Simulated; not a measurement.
**Response to strain in NaF**

Start from NaF in the rock salt structure (space group Fm-3m, No. 225; a = 4.6291 Å).

Strains are applied to the cell and any free atomic positions relax.

Method: PBEsol, scalar-relativistic without spin-orbit coupling.

```csv
isotropic strain (%),band gap (eV)
-2.5,6.61
-2,?
-1,6.36
0,6.20
0.5,6.12
1,6.05
1.5,5.97
2.5,5.83
3,5.76
```

Question: Fit E_g = E₀ + Dε (ε in %) to the rows shown and predict the withheld row.

Answer: Least squares on the printed values gives E₀ = 6.21 eV, D = -154 meV per % of strain (largest residual 0.02 eV); this predicts 6.52 eV, and the run gives 6.53 eV, in agreement.

Stability against distortions was not tested.
